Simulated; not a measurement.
# Short convergence ladders for InAs (R3m, 2 atoms in the cell)

```yaml
crystal:
  lattice:
    - [0.00000, 3.02091, 3.02091]
    - [3.02091, 0.00000, 3.02091]
    - [3.02091, 3.02091, 0.00000]
  atoms:
    - { symbol: In, position: [0.00478, 0.00478, 0.00478] }
    - { symbol: As, position: [0.25000, 0.25000, 0.25000] }
```

Base method: LDA (PW92), default PAW files made with PBE (plane waves).

Base settings: basis.ecutwfc = 30.9 Ry; kpoints.mp_grid.grid = 7 7 7; hamiltonian.xc = lda; hamiltonian.pseudopotentials = {kind: paw} (the program's default PAW files); scf.occupations.method = fermi_dirac; scf.occupations.width = 0.0037 Ry.

The count of work is k-points × plane waves × bands × iterations; it is no time. 

**The cutoff for other potential files**

Level: DFT, LDA (PW92), plane waves, harder PAW files (source: dft) made with PBE.

In this ladder: hamiltonian.pseudopotentials = {kind: paw, source: dft}.

The second cell is the first with its lattice scaled by 0.98.

The mesh stays at the base's, so the ladder's end is converged at best in this setting alone.

The first pressure column holds the program's estimate of the finite-basis (Pulay) stress, which hides part of the cutoff error; the other is without it.

Only quantities that move along the ladder and can be compared are tabulated.

| basis.ecutwfc | free energy less the last step's (meV/atom) | energy of the compressed cell less the first (meV/atom) | pressure (GPa) | pressure without the Pulay estimate (GPa) | largest difference of a force vector from the last step's (eV/Å) | count of work / last |
|---|---|---|---|---|---|---|
| 23.5 Ry | 8721.17 | 76.96 | -1.41 | -248.21 | 0.037 | 0.12 |
| 28.7 Ry | 1684.20 | 6.95 | -0.40 | -61.38 | 0.008 | 0.14 |
| 36.4 Ry | 120.64 | 14.25 | -0.40 | -6.62 | 0.000 | 0.21 |
| 44.5 Ry | 4.87 | 15.70 | -0.37 | -0.72 | 0.000 | 0.27 |
| 52.2 Ry | 0.58 | 15.72 | -0.37 | -0.38 | 0.000 | 0.36 |
| 62.5 Ry | 0.31 | 15.73 | -0.37 | -0.38 | 0.000 | 0.46 |
| 78.3 Ry | 0.10 | 15.72 | -0.37 | -0.37 | 0.000 | 0.64 |
| 104.4 Ry | 0.00 | 15.73 | -0.37 | -0.37 | 0.000 | 1.0 |

Coarsest basis.ecutwfc that holds the energy of the compressed cell less the first within 0.5 meV/atom of the last step, with all finer ones: 44.5 Ry, at 0.27 of the last step's count of work; the step before is off by 1.5 meV/atom.

Coarsest basis.ecutwfc that holds the forces within 0.02 eV/Å of the last step, with all finer ones: 28.7 Ry, at 0.14 of the last step's count of work; the step before is off by 0.037 eV/Å.

Coarsest basis.ecutwfc that holds the free energy within 2 meV/atom of the last step, with all finer ones: 52.2 Ry, at 0.36 of the last step's count of work; the step before is off by 4.9 meV/atom.

The energy difference between the two cells stays within 1 meV/atom of the last step's from 44.5 Ry on, the total only from 52.2 Ry on: much of the error is common to both cells and cancels.

At the lowest cutoff the pressure without the Pulay estimate lies 248 GPa under the last step's, the usual sign of Pulay stress in an incomplete plane-wave basis.

**The relaxed cell against the cutoff**

On InAs (F-43m, 2 atoms in the cell): atoms on their sites.

In this ladder: relax = cell and atoms.

The mesh stays at the base's, so the ladder's end is converged at best in this setting alone.

Only quantities that move along the ladder and can be compared are tabulated.

| basis.ecutwfc | relaxed volume (Å³/atom) | relaxation steps |
|---|---|---|
| 15.4 Ry | 27.848 | 15 |
| 18.4 Ry | 26.925 | 21 |
| 21.7 Ry | 27.430 | 8 |
| 26.1 Ry | 27.382 | 4 |
| 30.9 Ry | 27.368 | 4 |
| 37.1 Ry | 27.366 | 4 |
| 46.3 Ry | 27.366 | 4 |
| 61.7 Ry | 27.366 | 4 |

Coarsest basis.ecutwfc that holds the relaxed volume within 0.137 Å³/atom of the last step, with all finer ones: 21.7 Ry; the step before is off by 0.44 Å³/atom.

At the lowest cutoff the cell relaxes to a volume 1.8 % larger than at the highest. The program relaxes on a stress corrected for the finite basis.

On the base run: the starting cell has typed, rounded lattice constants, without a prior relaxation at this level. Its lattice was rescaled by up to half a per cent. One atom was moved a little off its site on purpose. The run gives no clean gap (levels at the Fermi energy touch, overlap or are partly filled at this smearing), which alone does not show that the compound is a metal.

Keys are those of the program.
